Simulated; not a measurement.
## Bi2(Te,Se)3: Bi18Se16Te11

A 45-atom cell of Bi2(Te,Se)3 started in the tetradymite structure, site fractions Te 0.407, Se 0.593, short-range order 0.00 among the nearest mixed sites (0 is random, a negative value favours unlike neighbours), space group P1 at the end.

The mixing enthalpy is taken against the end members in the tetradymite type, relaxed in the same cell and mesh.

Method: PBE+D3(BJ) (plane waves to 420 eV, PAW). No spin–orbit coupling; with elements this heavy it can move edges by tenths of an eV. Its k-point mesh 2×2×3, Fermi–Dirac width 0.01 eV.

| Quantity | Result |
|---|---|
| volume per atom | 30.45 Å³ |
| Bi–Se bonds | 2.960 Å on average, from 2.859 to 3.160 (57) |
| Bi–Te bonds | 3.158 Å on average, from 3.027 to 3.242 (51) |
| mixing enthalpy per site of the mixed sublattice | 37 meV |
| departure of the mean lattice parameter from Vegard's line | under 0.15 %, inside the noise of the relaxations |
| PBE gap over the mesh and listed points off it | 0.24 eV |

```yaml
crystal:
  lattice:
    - [12.73139, -0.00215, -0.00041]
    - [-6.36755, 11.02362, 0.01841]
    - [0.00010, -2.43331, 9.76079]
  atoms:
    - { symbol: Bi, position: [0.13716, 0.27303, 0.21112] }
    - { symbol: Bi, position: [0.13562, 0.60505, 0.19765] }
    - { symbol: Bi, position: [0.13006, 0.92639, 0.20924] }
    - { symbol: Bi, position: [0.47054, 0.26823, 0.21635] }
    - { symbol: Bi, position: [0.46120, 0.60129, 0.20261] }
    - { symbol: Bi, position: [0.46706, 0.93287, 0.20119] }
    - { symbol: Bi, position: [0.79516, 0.26388, 0.20419] }
    - { symbol: Bi, position: [0.80906, 0.60537, 0.20456] }
    - { symbol: Bi, position: [0.79841, 0.93074, 0.20387] }
    - { symbol: Bi, position: [0.20350, 0.40223, 0.79328] }
    - { symbol: Bi, position: [0.19944, 0.73466, 0.79965] }
    - { symbol: Bi, position: [0.19872, 0.06159, 0.78195] }
    - { symbol: Bi, position: [0.53147, 0.39482, 0.77892] }
    - { symbol: Bi, position: [0.53039, 0.73626, 0.79923] }
    - { symbol: Bi, position: [0.53410, 0.06259, 0.79378] }
    - { symbol: Bi, position: [0.86494, 0.40241, 0.79105] }
    - { symbol: Bi, position: [0.86943, 0.72877, 0.78898] }
    - { symbol: Bi, position: [0.86094, 0.06349, 0.79565] }
    - { symbol: Te, position: [0.00362, 0.00092, 0.99785] }
    - { symbol: Te, position: [0.99886, 0.33344, 0.99764] }
    - { symbol: Se, position: [0.99975, 0.66512, 0.99393] }
    - { symbol: Te, position: [0.33159, 0.00398, 0.00013] }
    - { symbol: Te, position: [0.33626, 0.32923, 0.99629] }
    - { symbol: Se, position: [0.33190, 0.66674, 0.99574] }
    - { symbol: Se, position: [0.66714, 0.99991, 0.00213] }
    - { symbol: Te, position: [0.66346, 0.33474, 0.99669] }
    - { symbol: Te, position: [0.66439, 0.66024, 0.99415] }
    - { symbol: Se, position: [0.06591, 0.14302, 0.63868] }
    - { symbol: Te, position: [0.07166, 0.47520, 0.61117] }
    - { symbol: Se, position: [0.07244, 0.80426, 0.63096] }
    - { symbol: Se, position: [0.40788, 0.13427, 0.62988] }
    - { symbol: Se, position: [0.40522, 0.48296, 0.63345] }
    - { symbol: Se, position: [0.40016, 0.80718, 0.63811] }
    - { symbol: Se, position: [0.73750, 0.14490, 0.63715] }
    - { symbol: Se, position: [0.73910, 0.47388, 0.62610] }
    - { symbol: Se, position: [0.73637, 0.80702, 0.64081] }
    - { symbol: Se, position: [0.26065, 0.53025, 0.36124] }
    - { symbol: Se, position: [0.26589, 0.85721, 0.36292] }
    - { symbol: Te, position: [0.26196, 0.19178, 0.39207] }
    - { symbol: Te, position: [0.60228, 0.53696, 0.38482] }
    - { symbol: Te, position: [0.59649, 0.86313, 0.38915] }
    - { symbol: Se, position: [0.59460, 0.18541, 0.36577] }
    - { symbol: Se, position: [0.93225, 0.52345, 0.35753] }
    - { symbol: Se, position: [0.92717, 0.85848, 0.36564] }
    - { symbol: Te, position: [0.92829, 0.19263, 0.38673] }
```
